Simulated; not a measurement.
A 65-atom cell of N interstitial in zinc-blende AlN, charge +2, off equilibrium (a step of a relaxation). Level of theory: PBE, PAW (plane waves to 420 eV). 2×2×2 shifted k-points, spin-polarised from a moment of 1 μB. The relaxation began from the geometry relaxed at the charge before, with small random moves. Other starts of this defect can end lower.

```
65
Lattice="8.806 0.000 0.000 0.000 0.000 -8.806 0.000 8.806 0.000" Properties=species:S:1:pos:R:3 pbc="T T T"
Al    -0.016    -0.007     0.061
Al    -0.214     2.369    -1.925
Al     2.211     2.209     0.065
Al     2.393    -0.169    -1.903
N      1.106     3.326    -1.037
N      1.102     1.102    -3.874
N      3.362     1.115    -1.001
N      3.299     3.287    -3.286
Al    -0.019     4.436     0.052
Al     0.006     6.597    -2.179
Al     2.213     6.561     0.055
Al     2.194     4.403    -2.183
N      1.083     7.671    -1.024
N      1.098     5.497    -3.273
N      3.299     5.495    -1.083
N      3.287     7.721    -3.255
Al    -0.201    -0.169    -4.632
Al    -0.014     2.205    -6.605
Al     2.406     2.367    -4.634
Al     2.211    -0.009    -6.612
N      1.087     3.327    -5.510
N      1.097     1.101    -7.676
N      3.360     1.083    -5.543
N      3.311     3.318    -7.665
Al     0.000     4.404    -4.365
Al    -0.019     6.566    -6.602
Al     2.189     6.600    -4.363
Al     2.213     4.439    -6.596
N      1.111     7.675    -5.518
N      1.096     5.498    -7.675
N      3.299     5.509    -5.462
N      3.313     7.685    -7.686
Al     4.449    -0.018     0.065
Al     4.414     2.195    -2.167
Al     6.555     2.213     0.063
Al     6.589    -0.001    -2.173
N      5.498     3.309    -1.076
N      5.497     1.097    -3.273
N      7.640     1.085    -1.010
N      7.699     3.292    -3.265
Al     4.406     4.412     0.027
Al     4.415     6.586    -2.170
Al     6.597     6.594     0.026
Al     6.579     4.423    -2.171
N      5.504     7.694    -1.078
N      5.499     5.507    -3.273
N      7.701     5.506    -1.081
N      7.713     7.717    -3.285
Al     4.408     0.000    -4.374
Al     4.447     2.215    -6.613
Al     6.585     2.196    -4.375
Al     6.553    -0.017    -6.608
N      5.503     3.310    -5.471
N      5.502     1.099    -7.676
N      7.641     1.115    -5.538
N      7.692     3.314    -7.684
Al     4.421     4.423    -4.376
Al     4.406     6.593    -6.571
Al     6.585     6.587    -4.374
Al     6.597     4.411    -6.574
N      5.496     7.696    -5.466
N      5.501     5.503    -7.676
N      7.702     5.498    -5.465
N      7.689     7.690    -7.667
N      1.114     1.115    -2.659
```

Task: Which atoms (counted from 1) feel the largest forces, and how much energy is released by the end of this relaxation?

Result: 
```
atom     Fx     Fy     Fz  size (eV/Å)
----  -----  -----  -----  -----------
Al4    0.39   0.08  -0.15         0.43
Al19   0.28  -0.03   0.12         0.31
Al17  -0.28   0.09   0.07         0.30
```
Relaxation lowers the energy by 0.025 eV.
